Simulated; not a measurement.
A 64-atom cell of Cd on the Al site in zinc-blende AlN, charge −1, off equilibrium (a step of a relaxation). All values below come from PBE, PAW (plane waves to 420 eV). 2×2×2 shifted k-points, no spin polarisation. The relaxation began from host sites, with small random moves. Other starts of this defect can end lower.

```
64
Lattice="8.806 0.000 0.000 0.000 0.000 -8.806 0.000 8.806 0.000" Properties=species:S:1:pos:R:3 pbc="T T T"
Cd     0.003    -0.035     0.028
Al     0.027     2.224    -2.199
Al     2.240     2.221     0.022
Al     2.216     0.000    -2.247
N      1.112     3.298    -1.131
N      1.131     1.103    -3.292
N      3.335     1.131    -1.104
N      3.311     3.301    -3.306
Al    -0.018     4.404     0.002
Al    -0.019     6.573    -2.240
Al     2.192     6.554    -0.008
Al     2.200     4.395    -2.207
N      1.206     7.588    -1.189
N      1.105     5.487    -3.312
N      3.321     5.478    -1.113
N      3.316     7.695    -3.321
Al    -0.002    -0.004    -4.419
Al     0.004     2.217    -6.558
Al     2.201     2.204    -4.392
Al     2.266     0.014    -6.591
N      1.112     3.313    -5.489
N      1.221     1.229    -7.628
N      3.319     1.106    -5.484
N      3.324     3.317    -7.689
Al     0.001     4.399    -4.396
Al     0.016     6.580    -6.590
Al     2.206     6.593    -4.405
Al     2.200     4.408    -6.607
N      1.083     7.697    -5.489
N      1.132     5.499    -7.693
N      3.301     5.495    -5.505
N      3.322     7.713    -7.680
Al     4.411    -0.018    -0.006
Al     4.398     2.191    -2.195
Al     6.579     2.218     0.012
Al     6.570     0.013    -2.213
N      5.495     3.312    -1.109
N      5.490     1.093    -3.313
N      7.589     1.194    -1.217
N      7.697     3.314    -3.318
Al     4.402     4.401    -0.010
Al     4.397     6.598    -2.207
Al     6.556     6.583     0.035
Al     6.604     4.392    -2.197
N      5.499     7.724    -1.102
N      5.506     5.500    -3.299
N      7.718     5.480    -1.125
N      7.708     7.694    -3.279
Al     4.406     0.004    -4.407
Al     4.401     2.208    -6.600
Al     6.602     2.205    -4.398
Al     6.555    -0.019    -6.577
N      5.501     3.299    -5.497
N      5.517     1.100    -7.682
N      7.739     1.105    -5.497
N      7.708     3.305    -7.711
Al     4.398     4.396    -4.400
Al     4.401     6.607    -6.600
Al     6.602     6.595    -4.398
Al     6.590     4.413    -6.586
N      5.497     7.701    -5.496
N      5.482     5.496    -7.698
N      7.690     5.484    -5.483
N      7.621     7.598    -7.631
```

Task: Which atoms (counted from 1) feel the largest forces, and how much energy is released by the end of this relaxation?

Result: 
| atom | Fx | Fy | Fz | size (eV/Å) |
|---|---|---|---|---|
| N64 | -1.69 | -1.38 | 1.98 | 2.94 |
| N13 | 0.99 | -0.88 | -1.55 | 2.04 |
| N22 | 0.75 | 0.49 | 1.64 | 1.87 |
| N39 | -0.48 | 1.16 | -0.46 | 1.34 |
| Al52 | 1.24 | -0.11 | -0.47 | 1.34 |
| Al20 | -1.21 | 0.32 | -0.21 | 1.27 |
Relaxation lowers the energy by 0.75 eV.
